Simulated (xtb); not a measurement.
xtb 6.7.1, GFN2-xTB: Rh(fmdH)3 (C1[NH][Rh]23([NH]C=[NH]->2)([NH]C=[NH]->3)<-[NH]=1), 19 atoms. The geometry is a generated start, not checked to be a minimum at this level.

run flags: --grad
method: GFN2-xTB
--acc: 1 (default)
--etemp (K): 300 (default)
basis functions: 55
valence electrons: 60

```xyz
19

Rh     0.0045    -0.0005     0.0072
C     -1.8335    -1.6119     0.3319
N     -1.1785    -1.4569    -0.7903
N     -1.3805    -0.8126     1.2651
H     -2.6552    -2.3237     0.4722
H     -1.4328    -1.9935    -1.6067
H     -1.7867    -0.8298     2.1897
C     -0.0633     1.5304    -1.9263
N      0.9738     0.7981    -1.6061
N     -1.0511     1.3575    -1.0847
H     -0.1006     2.2066    -2.7879
H      1.8125     0.8370    -2.1685
H     -1.9229     1.8484    -1.2182
C      1.8934     0.0808     1.5910
N      1.2006     1.1263     1.2167
N      1.4497    -1.0150     1.0287
H      2.7366     0.1176     2.2905
H      1.4267     2.0401     1.5835
H      1.9071    -1.8988     1.2123
```

Charge 0 and multiplicity 1 are set for this test and not shown to be the ground state.

One run each on 1 thread. Values of broydamp tried: 0.02, 0.05, 0.1, 0.2, 0.4 (default), 0.6, 0.8, 1.

Q: Which value of broydamp needs the fewest SCC iterations, and what happens away from it?

A: Fewest SCC iterations, within one of each other: 0.2 with 12, 0.4 (default) with 11. The count rises to 19 at 0.02. All converge to one solution.

| broydamp | SCC iterations | end |
|---|---|---|
| 0.02 | 19 | same solution |
| 0.05 | 16 | same solution |
| 0.1 | 14 | same solution |
| 0.2 | 12 | same solution |
| 0.4 (default) | 11 | same solution |
| 0.6 | 14 | same solution |
| 0.8 | 15 | same solution |
| 1 | 14 | same solution |
